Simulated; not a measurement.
A periodic model of amorphous Si16O24C16H40:

```
CELL_PARAMETERS angstrom
     11.53700     0.04780    -0.17363
      0.04780    11.32166     0.01533
     -0.17363     0.01533    11.29438
ATOMIC_POSITIONS crystal
  Si 0.73021 0.38829 0.19932
  Si 0.58397 0.25918 0.16112
  Si 0.85048 0.88432 0.39552
  Si 0.68516 0.07890 0.51258
  Si 0.13528 0.14509 0.04874
  Si 0.08640 0.61338 0.85487
  Si 0.19501 0.33968 0.90278
  Si 0.17435 0.41649 0.16830
  Si 0.31382 0.56518 0.99722
  Si 0.24964 0.97339 0.48209
  Si 0.92066 0.00333 0.61868
  Si 0.16605 0.58640 0.37575
  Si 0.14583 0.92015 0.72145
  Si 0.85029 0.82050 0.13994
  Si 0.04493 0.37130 0.50010
  Si 0.26091 0.54256 0.73384
  O  0.72566 0.96755 0.75652
  O  0.71790 0.87429 0.57548
  O  0.22705 0.09446 0.40403
  O  0.59382 0.18393 0.03384
  O  0.95637 0.14039 0.63728
  O  0.16618 0.30201 0.53679
  O  0.52579 0.16681 0.25320
  O  0.88390 0.88893 0.01860
  O  0.20540 0.78657 0.71710
  O  0.15412 0.81908 0.12640
  O  0.63741 0.14855 0.76357
  O  0.94819 0.60767 0.87524
  O  0.93892 0.96718 0.47819
  O  0.20572 0.99621 0.61599
  O  0.18833 0.29625 0.25029
  O  0.00477 0.91299 0.70058
  O  0.86846 0.91073 0.25375
  O  0.39297 0.95062 0.48762
  O  0.07345 0.50375 0.44328
  O  0.21829 0.52400 0.25642
  O  0.14972 0.47553 0.81826
  O  0.98912 0.21105 0.86121
  O  0.55038 0.13028 0.49444
  O  0.71286 0.78088 0.12452
  C  0.17328 0.65293 0.98609
  C  0.26947 0.41016 0.03574
  C  0.06567 0.24568 0.93527
  C  0.70409 0.92199 0.45176
  C  0.52217 0.41599 0.80054
  C  0.49723 0.52578 0.83566
  C  0.59386 0.06523 0.02185
  C  0.75670 0.98160 0.63778
  C  0.23109 0.09029 0.27509
  C  0.65918 0.05334 0.80980
  C  0.15453 0.67299 0.71622
  C  0.76570 0.46100 0.05242
  C  0.16082 0.74162 0.05884
  C  0.62372 0.00616 0.92384
  C  0.37910 0.58186 0.84368
  C  0.14920 0.18068 0.21814
  H  0.18978 0.23680 0.48564
  H  0.61100 0.38284 0.80055
  H  0.84289 0.51598 0.06647
  H  0.56879 0.58323 0.86362
  H  0.19290 0.87061 0.42487
  H  0.57120 0.01532 0.10073
  H  0.05084 0.43763 0.13095
  H  0.92130 0.71184 0.16119
  H  0.27732 0.30369 0.80954
  H  0.67022 0.48091 0.27329
  H  0.09705 0.65891 0.63762
  H  0.45599 0.35353 0.77093
  H  0.34864 0.35932 0.06051
  H  0.77631 0.65788 0.67308
  H  0.78819 0.39304 0.98770
  H  0.42016 0.88207 0.53246
  H  0.06880 0.03083 0.04670
  H  0.39357 0.61806 0.08831
  H  0.77542 0.59152 0.68074
  H  0.75808 0.17664 0.46909
  H  0.93362 0.95796 0.02491
  H  0.32053 0.10814 0.24993
  H  0.38644 0.67892 0.83618
  H  0.48944 0.06966 0.50028
  H  0.17747 0.97578 0.83590
  H  0.97009 0.17274 0.71871
  H  0.98291 0.39982 0.61011
  H  0.97170 0.30682 0.41145
  H  0.69758 0.69941 0.14502
  H  0.26811 0.61304 0.45560
  H  0.20659 0.00142 0.24443
  H  0.69592 0.51659 0.01400
  H  0.89413 0.61547 0.80770
  H  0.06161 0.16856 0.25309
  H  0.87811 0.75716 0.41908
  H  0.62936 0.91063 0.93361
  H  0.28865 0.46301 0.63470
  H  0.53282 0.17293 0.34076
  H  0.62959 0.87977 0.40684
  H  0.10389 0.69686 0.34020
```

Methods: PBE, scalar-relativistic without spin-orbit coupling; r2SCAN, scalar-relativistic without spin-orbit coupling; HSE06, scalar-relativistic without spin-orbit coupling. Neutral PBE cell, which sets geometry, pressure and energy: sampling: a 2×2×2 Γ-centred mesh; Fermi-Dirac width 0.02 eV; no spin polarisation. Exact exchange is cut at the faces of this 11 Å cell, which leaves hybrid gaps a finite-size error.

The cell was made by melting and quenching with the CHGNet potential and then relaxed with DFT. O atoms were pushed apart during the dynamics, to hinder bonds among them. The hot cell started wider than the set density and was brought back towards it in steps. It is the lowest in DFT energy of 2 quenches. It is a model cell: composition and starting density were chosen by hand, and all elements were melted together. No dispersion term was used. Cooling ran many orders faster than in experiment, which tends to leave more defects and strain. A cell of this size samples the disorder only roughly. The volume was held where the preparation left it and the shape relaxed. The cell holds free molecules (1 H2).

**Question.** Give the pressure, the energy against reference phases and the spacing of the highest filled and lowest empty levels.

**Answer.** 
The pressure on a 2×2×2 Γ-centred mesh is 0.18 GPa and the largest force and stress component on that mesh (the relaxation ran on the zone centre alone) is 0.02 eV/Å and 0.2 GPa. The energy relative to CH4 gas + alpha cristobalite + 6H silicon carbide + graphite (lowest mix at this level among the phases computed, not always the ambient ones) comes out as 0.506 eV/atom, the level gap on a 2×2×2 Γ-centred mesh (PBE) is 1.70 eV and the level gap at the zone centre (PBE) is 1.73 eV. The level gap at the zone centre (r2SCAN) is 1.93 eV and the level gap at the zone centre (HSE06) comes out as 2.55 eV. The distance between the nearest levels spread over more than a fifth of the atoms or a third of the atoms of their main element (six at least) (PBE, zone centre) is 3.35 eV.

**Question.** At PBE and the zone centre, how localised are the states just below and above the Fermi level (participation number: the atoms over which a state spreads)?

**Answer.** The highest filled state is spread over 5.7 atoms' worth, largest on Si5, with weights by element (charge in smoothed Voronoi cells) Si 0.36, O 0.28, C 0.20. The lowest empty state is spread over 7.0 atoms' worth, largest on Si2, with weights by element (charge in smoothed Voronoi cells) Si 0.53, H 0.21, O 0.13.

At PBE the levels at the filled edge of the gap are localised (band-tail or defect states), and the nearest spread-out levels lie 3.4 eV apart at the zone centre.

Bonds are counted up to Si-Si 2.60 Å, Si-O 2.04 Å, Si-C 2.19 Å, Si-H 1.72 Å, O-O 1.58 Å, O-C 1.70 Å, O-H 1.22 Å, C-C 1.78 Å, C-H 1.32 Å, H-H 0.90 Å. Two cations that share two anions don't count as bonded, nor two that share one unless they lie closer than Si-Si 2.38 Å, Si-C 2.00 Å, C-C 1.63 Å.

A PBE run started with 1 μB on atoms that lack a bond or may hold spare charge lost its moments; other starts weren't tried.
